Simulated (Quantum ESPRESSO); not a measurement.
Input and output of a self-consistent single point for CaO (Fm-3m, 2 atoms in the cell) (Quantum ESPRESSO).

Method of the run: PBEsol, GBRV 1.5 ultrasoft (PBESOL) pseudopotentials (plane waves; Quantum ESPRESSO).

```xyz
2
Lattice="0.0000 2.3817 2.3817 2.3817 0.0000 2.3817 2.3817 2.3817 0.0000" Properties=species:S:1:pos:R:3 pbc="T T T"
Ca     0.0000     0.0000     0.0000
O      2.3817     2.3817     2.3817
```

Reference input (self-consistent single point, DFT, PBEsol, plane waves, GBRV 1.5 ultrasoft (PBESOL) pseudopotentials): ecutwfc = 40 Ry; ecutrho = 200 Ry; occupations = fixed; potentials = {Ca: ca_pbesol_v1.uspp.F.UPF, O: o_pbesol_v1.2.uspp.F.UPF}; K_POINTS = automatic 12 12 12 0 0 0; nbnd = 12; conv_thr = 1e-08 Ry; mixing_beta = 0.7. This run's input differs from it in these lines:

```diff
@@ -19,3 +19,3 @@
 &ELECTRONS
-   conv_thr = 1.0d-8,
+   conv_thr = 7.3e-05,
    mixing_beta = 0.7,
```

Output (repeated stretches shortened):

```
     Self-consistent Calculation

     iteration #  1     ecut=    40.00 Ry     beta= 0.70

---- Real-time Memory Report at c_bands before calling an iterative solver
            70 MiB given to the printing process from OS
            25 MiB allocation reported by mallinfo(arena+hblkhd)
------------------

     total energy              =    -107.14609588 Ry
     estimated scf accuracy    <       0.44763743 Ry

     iteration #  2     ecut=    40.00 Ry     beta= 0.70

---- Real-time Memory Report at c_bands before calling an iterative solver
            85 MiB given to the printing process from OS
   [... lines left out ...]

---- Real-time Memory Report at c_bands before calling an iterative solver
            85 MiB given to the printing process from OS
            50 MiB allocation reported by mallinfo(arena+hblkhd)
------------------

     total energy              =    -107.37292673 Ry
     estimated scf accuracy    <       0.00198017 Ry

     iteration #  5     ecut=    40.00 Ry     beta= 0.70

---- Real-time Memory Report at c_bands before calling an iterative solver
            85 MiB given to the printing process from OS
            50 MiB allocation reported by mallinfo(arena+hblkhd)
------------------
     End of self-consistent calculation

     highest occupied, lowest unoccupied level (ev):     7.9435   11.4723

!    total energy              =    -107.37327574 Ry
     estimated scf accuracy    <       0.00001403 Ry

     convergence has been achieved in   5 iterations

     Forces acting on atoms (cartesian axes, Ry/au):

     atom    1 type  1   force =    -0.00000000    0.00000000   -0.00000000
     atom    2 type  2   force =     0.00000000    0.00000000    0.00000000

     Total force =     0.000000     Total SCF correction =     0.000000

          total   stress  (Ry/bohr**3)                   (kbar)     P=       10.89
   0.00007404   0.00000000  -0.00000000           10.89        0.00       -0.00
   0.00000000   0.00007404  -0.00000000            0.00       10.89       -0.00
  -0.00000000  -0.00000000   0.00007404           -0.00       -0.00       10.89

   JOB DONE.
```

The run converged in 5 iterations. Against the reference run the free energy stays essentially unchanged (within 1 meV/atom), the pressure goes from 0.38 to 1.09 GPa and the gap on the mesh goes from 3.549 to 3.529 eV.

The starting cell comes from a database of computed structures (which also holds hypothetical and non-ambient phases and stackings), without a prior relaxation at this level. Its lattice was rescaled by a random factor within 2.5 % of one.
